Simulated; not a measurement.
**Ag on monolayer 1H MoS2, one in a 3x3 cell, started at the site 'bridge S-S (span 3.2 Å)'**

Host crystal: monolayer 1H MoS2, with a band gap (PBE, scalar-relativistic without spin-orbit coupling).

The numbers are results of PBE (plane waves to 420 eV, PAW), not measurements.

Set-up: 28 atoms; mesh 2x2x1; 0.01 eV smearing; dipole correction on; 1 atoms held, the rest relaxed; no symmetry held; spin-polarised, ending with about 0.5 μB a cell, a value that depends on the mesh; orders that need a larger cell were not tried, no spin-orbit, no U, no dispersion correction. The slab shows no gap over 0.04 eV on its mesh. At the end it is bonded to 3 S. In PBE it is, or lies within 0.03 eV of, the lowest of the starts that converged.

The adsorption energy against an atom of fcc Ag is 2.00 eV. The work function of the top face is 4.04 eV and the change of the step from the bottom to the top vacuum level, against the clean slab is -0.56 eV. The energy released by relaxation comes out as 0.089 eV. The height of the binding atom over the mean of the host atoms within 0.3 Å of the top one comes out as 2.063 Å and the nearest host atoms of the binding atom is S at 2.74 Å, S at 2.74 Å, S at 2.76 Å. The largest move of a host atom is 0.03 Å, the note is in the relaxation the adsorbate left its starting site by 0.9 Å and the cost comes out as around 16 core-minutes (rough).

A negative adsorption energy means that the adsorbate is more stable on the surface than in its reference.
